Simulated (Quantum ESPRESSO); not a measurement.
Several settings converged on InAs (R3m, 2 atoms in the cell)

```xyz
2
Lattice="2.1361 -1.2333 3.4882 0.0000 2.4666 3.4882 -2.1361 -1.2333 3.4882" Properties=species:S:1:pos:R:3 pbc="T T T"
In     0.0000     0.0000     0.0500
As     0.0000     0.0000     2.6162
```

Base method: LDA (PW92), PseudoDojo standard norm-conserving (LDA) pseudopotentials (plane waves; Quantum ESPRESSO).

Base settings: ecutwfc = 80 Ry; occupations = smearing; smearing = fd; degauss = 0.0036749 Ry; potentials = {In: In.upf, As: As.upf}; K_POINTS = automatic 5 5 5 0 0 0; conv_thr = 1e-09 Ry; mixing_beta = 0.7.

The count of work is k-points × plane waves × bands × iterations; it is no time. Core times come from one kind of shared machine, to one figure; runs under 30 s give none.

**Shifted k-point meshes**

Only quantities that move along the ladder and can be compared are tabulated.

| K_POINTS | free energy less the last step's (meV/atom) | pressure (GPa) | largest difference of a force vector from the last step's (eV/Å) | count of work / last | core time / last (rough) |
|---|---|---|---|---|---|
| automatic 2 2 2 1 1 1 | 64.72 | -0.46 | 0.638 | 0.011 | – |
| automatic 4 4 4 1 1 1 | 1.93 | -0.63 | 0.014 | 0.055 | – |
| automatic 6 6 6 1 1 1 | 0.43 | -0.61 | 0.010 | 0.15 | 0.1 |
| automatic 8 8 8 1 1 1 | 0.16 | -0.60 | 0.006 | 0.33 | 0.3 |
| automatic 12 12 12 1 1 1 | 0.00 | -0.59 | 0.000 | 1.0 | 1 |

Coarsest K_POINTS that holds the free energy within 1 meV/atom of the last step, with all finer ones: automatic 6 6 6 1 1 1, at 0.15 of the last step's count of work and about 0.1 of the last step's time; the step before is off by 1.9 meV/atom.

Coarsest K_POINTS that holds the pressure within 0.05 GPa of the last step, with all finer ones: automatic 4 4 4 1 1 1, at 0.055 of the last step's count of work; the step before is off by 0.14 GPa.

**The mesh under tetrahedron occupations**

In this ladder: occupations = tetrahedra_opt; smearing = default; degauss = default.

Only quantities that move along the ladder and can be compared are tabulated.

```csv
K_POINTS,free energy less the last step's (meV/atom),pressure (GPa),largest difference of a force vector from the last step's (eV/Å),count of work / last,core time / last (rough)
automatic 4 4 4 0 0 0,72.56,-0.04,0.027,0.022,–
automatic 6 6 6 0 0 0,10.34,-0.52,0.008,0.055,0.08
automatic 9 9 9 0 0 0,1.07,-0.58,0.002,0.15,0.1
automatic 11 11 11 0 0 0,0.31,-0.59,0.001,0.25,0.3
automatic 18 18 18 0 0 0,0.00,-0.59,0.000,1.0,1
```

Coarsest K_POINTS that holds the free energy within 1 meV/atom of the last step, with all finer ones: automatic 11 11 11 0 0 0, at 0.25 of the last step's count of work and about 0.3 of the last step's time; the step before is off by 1.1 meV/atom.

Coarsest K_POINTS that holds the pressure within 0.1 GPa of the last step, with all finer ones: automatic 6 6 6 0 0 0, at 0.055 of the last step's count of work and about 0.08 of the last step's time; the step before is off by 0.56 GPa.

Coarsest K_POINTS that holds the forces within 0.02 eV/Å of the last step, with all finer ones: automatic 6 6 6 0 0 0, at 0.055 of the last step's count of work and about 0.08 of the last step's time; the step before is off by 0.027 eV/Å.

On the base run: the starting cell has typed, rounded lattice constants, without a prior relaxation at this level. Its lattice was rescaled by up to half a per cent. One atom was moved a little off its site on purpose. The run gives no clean gap (levels at the Fermi energy touch, overlap or are partly filled at this smearing), which alone does not show that the compound is a metal.
